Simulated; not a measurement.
A computed series for Be2C: pressure series

The reference is Be$_{2}$C (space group Fm-3m, No. 225; a = 4.310 Å).

Cell and atoms are relaxed at each pressure.

All numbers come from PBEsol (PAW; 420 eV plane waves; spin-orbit coupling left out), earlier PAW set.

Notes on the quantities. hole mass: degenerate bands, along [100].

```json
[
 {"case": "base", "smallest direct gap": "4.12 eV", "hole mass": "0.26, 0.26, 0.42 mₑ (at Γ)", "electron mass": "0.70 mₑ along k, 0.23 mₑ across (at X)"},
 {"case": "pressure −2 GPa", "smallest direct gap": "4.11 eV", "hole mass": "0.26, 0.26, 0.42 mₑ (at Γ)", "electron mass": "0.70 mₑ along k, 0.23 mₑ across (at X)"},
 {"case": "pressure 1.8 GPa", "smallest direct gap": "4.14 eV", "hole mass": "0.26, 0.26, 0.42 mₑ (at Γ)", "electron mass": "0.70 mₑ along k, 0.23 mₑ across (at X)"},
 {"case": "pressure 4.2 GPa", "smallest direct gap": "4.16 eV", "hole mass": "0.25, 0.25, 0.43 mₑ (at Γ)", "electron mass": "0.70 mₑ along k, 0.23 mₑ across (at X)"},
 {"case": "pressure 9 GPa", "smallest direct gap": "4.20 eV", "hole mass": "0.25, 0.25, 0.44 mₑ (at Γ)", "electron mass": "0.70 mₑ along k, 0.23 mₑ across (at X)"},
 {"case": "pressure 18 GPa", "smallest direct gap": "4.26 eV", "hole mass": "0.25, 0.25, 0.45 mₑ (at Γ)", "electron mass": "0.71 mₑ along k, 0.23 mₑ across (at X)"},
 {"case": "pressure 30 GPa", "smallest direct gap": "4.34 eV", "hole mass": "0.24, 0.24, 0.46 mₑ (at Γ)", "electron mass": "0.72 mₑ along k, 0.23 mₑ across (at X)"},
 {"case": "pressure 45 GPa", "smallest direct gap": "4.42 eV", "hole mass": "0.24, 0.24, 0.48 mₑ (at Γ)", "electron mass": "0.72 mₑ along k, 0.23 mₑ across (at X)"},
 {"case": "pressure 60 GPa", "smallest direct gap": "4.49 eV", "hole mass": "0.23, 0.23, 0.49 mₑ (at Γ)", "electron mass": "0.73 mₑ along k, 0.23 mₑ across (at X)"}
]
```

Load acts through the strain it causes; cell and atoms are relaxed under it. Effective masses come from finite differences of ±0.01 Å⁻¹. Along k means along the line from Γ to the band edge. No phonon test of stability was made. No other phases were tried under pressure.
